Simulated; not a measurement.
Start of a relaxation of (Si,Sn) alloy cell Sn19Si13 (diamond start), prepared with a machine-learned potential:

```
CELL_PARAMETERS angstrom
     -6.19066     6.24381     6.16899
      6.23673    -6.20058     6.17196
      6.10791     6.11774    -6.12579
ATOMIC_POSITIONS crystal
  Sn 0.01146 0.29870 0.76838
  Sn 0.99220 0.49729 0.47085
  Si 0.99948 0.69630 0.22341
  Sn 0.28884 0.02692 0.79189
  Sn 0.99257 0.99549 0.00746
  Sn 0.22175 0.24712 0.49683
  Si 0.21635 0.47949 0.22513
  Si 0.48630 0.76310 0.75389
  Si 0.29687 0.76054 0.04968
  Sn 0.53430 0.03747 0.51318
  Si 0.51924 0.23756 0.23843
  Sn 0.73960 0.48220 0.71605
  Sn 0.46793 0.46879 0.01410
  Sn 0.72573 0.70986 0.49148
  Sn 0.74181 0.01327 0.25614
  Si 0.75074 0.27330 0.99531
  Si 0.25181 0.52182 0.03185
  Sn 0.24128 0.72587 0.77559
  Sn 0.21774 0.95661 0.47021
  Si 0.54223 0.26409 0.03282
  Sn 0.29341 0.27701 0.25074
  Sn 0.51163 0.53486 0.77275
  Sn 0.44400 0.72355 0.48320
  Sn 0.72976 0.01990 0.98519
  Si 0.49541 0.01209 0.24663
  Si 0.76242 0.27120 0.77563
  Si 0.73554 0.46140 0.46132
  Sn 0.03994 0.74830 0.01244
  Sn 0.78268 0.74608 0.23936
  Sn 0.99216 0.01578 0.73313
  Si 0.98513 0.26287 0.50026
  Si 0.98968 0.47117 0.21667
```

All values below come from PBE (plane waves to 420 eV, PAW). No spin–orbit coupling. Its k-point mesh 3×3×3, Fermi–Dirac width 0.01 eV.

Held fixed: nothing of the cell; free forces relaxed under 0.03 eV/Å.

**Question.** What does it relax into, and how much energy is released?

**Answer.** The energy falls by 2.202 eV, and the end has space group P1.

```
CELL_PARAMETERS angstrom
     -6.16772     6.19512     6.15013
      6.17156    -6.18479     6.14384
      6.13471     6.15150    -6.13990
ATOMIC_POSITIONS crystal
  Sn 0.00172 0.27678 0.76301
  Sn 0.98919 0.48956 0.47820
  Si 0.00148 0.72298 0.24319
  Sn 0.27649 0.01372 0.77471
  Sn 0.00169 0.00046 0.00833
  Sn 0.22995 0.24881 0.49079
  Si 0.22669 0.50032 0.23070
  Si 0.49581 0.75215 0.74881
  Si 0.27643 0.75842 0.02779
  Sn 0.51421 0.01587 0.50048
  Si 0.51249 0.24365 0.24103
  Sn 0.74838 0.48454 0.73341
  Sn 0.48468 0.48735 0.00933
  Sn 0.74051 0.72021 0.49458
  Sn 0.74523 0.00993 0.25814
  Si 0.75112 0.27041 0.00086
  Si 0.25347 0.52310 0.02299
  Sn 0.25590 0.74157 0.76667
  Sn 0.23819 0.98395 0.48754
  Si 0.52579 0.25916 0.02111
  Sn 0.27089 0.27341 0.24583
  Sn 0.49850 0.50976 0.75480
  Sn 0.47693 0.73517 0.48882
  Sn 0.73688 0.01296 0.98983
  Si 0.49411 0.00720 0.24284
  Si 0.74796 0.25448 0.76631
  Si 0.73509 0.46584 0.47409
  Sn 0.01866 0.74190 0.00888
  Sn 0.76543 0.74646 0.24895
  Sn 0.00233 0.00407 0.74947
  Si 0.99068 0.25608 0.50143
  Si 0.99311 0.48973 0.22710
```
